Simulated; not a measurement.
A structure of C54 TiSi2 (1 0 0) on germanium (0 0 1), Sb on 1 of 2 substrate sites at each interface (film strained to the substrate, started from cuts of the bulks and a machine-learned relaxation) off equilibrium:

```
CELL_PARAMETERS angstrom
      5.76000     0.00000    -0.07267
      0.00000     5.76000    -0.02810
      0.81803     1.05251    28.76744
ATOMIC_POSITIONS crystal
  Ge 0.90858 0.91559 0.08903
  Ge 0.41717 0.43525 0.07616
  Sb 0.23282 0.06669 0.02595
  Ge 0.65353 0.73466 0.03192
  Ge 0.42896 0.93564 0.18098
  Ge 0.92900 0.42528 0.18463
  Ge 0.67680 0.20487 0.13150
  Ge 0.18354 0.67116 0.13377
  Ge 0.93824 0.92814 0.28363
  Ge 0.44374 0.43165 0.28262
  Ge 0.19415 0.18211 0.23364
  Ge 0.68907 0.69388 0.23195
  Ge 0.43623 0.91239 0.38357
  Ge 0.94551 0.40604 0.38424
  Ge 0.68914 0.17559 0.33377
  Ge 0.18892 0.67100 0.33328
  Ge 0.92785 0.88500 0.48402
  Ge 0.45078 0.38384 0.48451
  Ge 0.18855 0.14777 0.43564
  Ge 0.68508 0.64967 0.43246
  Sb 0.32992 0.95662 0.58771
  Ge 0.90241 0.41563 0.58528
  Ge 0.69315 0.13534 0.53690
  Ge 0.17589 0.62050 0.53193
  Si 0.40596 0.34551 0.69458
  Si 0.05794 0.71759 0.71163
  Si 0.60744 0.65744 0.75119
  Si 0.98313 0.34104 0.73785
  Si 0.91591 0.85904 0.79081
  Si 0.61918 0.22190 0.78648
  Si 0.07697 0.18430 0.65491
  Si 0.42014 0.78059 0.67241
  Si 0.41005 0.30852 0.87430
  Si 0.10304 0.70712 0.87710
  Si 0.51267 0.66706 0.91810
  Si 0.95914 0.36544 0.92544
  Si 0.88167 0.74809 0.95898
  Si 0.58561 0.25730 0.95853
  Si 0.06380 0.17702 0.83590
  Si 0.44189 0.88171 0.83433
  Ti 0.74331 0.02565 0.70538
  Ti 0.27775 0.02223 0.75094
  Ti 0.25399 0.52560 0.79600
  Ti 0.76916 0.52126 0.66415
  Ti 0.75073 0.01410 0.88875
  Ti 0.23360 0.01531 0.93079
  Ti 0.25245 0.53003 0.98565
  Ti 0.75191 0.52831 0.84175
```

Method: PBE (plane waves to 420 eV, PAW). Scalar-relativistic, without spin–orbit coupling; the runs are not spin-polarised. Its k-point mesh 5×5×1, Fermi–Dirac width 0.05 eV.

Problem. What forces act on the atoms (eV/Å, in the order given), and what is the pressure?

Solution. 
```tsv
atom	Fx	Fy	Fz
Ge1	-0.006	0.104	-0.102
Ge2	-0.034	0.057	0.420
Sb3	0.026	-0.614	0.224
Ge4	-0.042	0.425	-0.185
Ge5	0.012	-0.013	0.025
Ge6	0.070	0.220	0.071
Ge7	-0.035	-0.079	-0.037
Ge8	0.010	-0.070	0.129
Ge9	0.023	-0.048	0.027
Ge10	-0.101	0.060	0.041
Ge11	-0.188	-0.108	0.059
Ge12	0.058	-0.105	0.033
Ge13	0.042	-0.105	-0.081
Ge14	0.000	0.106	-0.035
Ge15	0.014	-0.127	-0.013
Ge16	-0.067	-0.071	0.007
Ge17	0.039	-0.075	-0.093
Ge18	-0.131	0.155	-0.109
Ge19	-0.144	0.086	0.021
Ge20	-0.012	0.052	-0.005
Sb21	0.049	-0.128	0.004
Ge22	-0.049	-0.075	-0.741
Ge23	0.084	0.045	0.097
Ge24	-0.047	0.067	0.026
Si25	0.332	-0.234	-0.138
Si26	0.480	0.289	-0.496
Si27	0.028	0.384	0.178
Si28	-0.620	-0.026	0.478
Si29	-0.007	-0.168	0.403
Si30	-0.308	-0.065	0.105
Si31	-0.171	-0.017	0.154
Si32	-0.206	0.006	-0.002
Si33	0.209	0.447	-0.146
Si34	-0.350	-0.213	-0.372
Si35	0.352	-0.044	0.087
Si36	-0.149	-0.237	-0.324
Si37	0.083	0.322	0.381
Si38	-0.354	0.283	-0.194
Si39	0.106	0.445	-0.210
Si40	-0.123	-0.518	-0.222
Ti41	0.115	0.350	0.797
Ti42	-0.047	-0.537	0.351
Ti43	0.088	0.138	-0.005
Ti44	0.289	0.367	0.561
Ti45	0.106	-0.046	-0.046
Ti46	0.045	-0.107	-0.659
Ti47	0.428	-0.294	-0.453
Ti48	0.105	-0.284	-0.006
```

Pressure: 2.04 GPa.
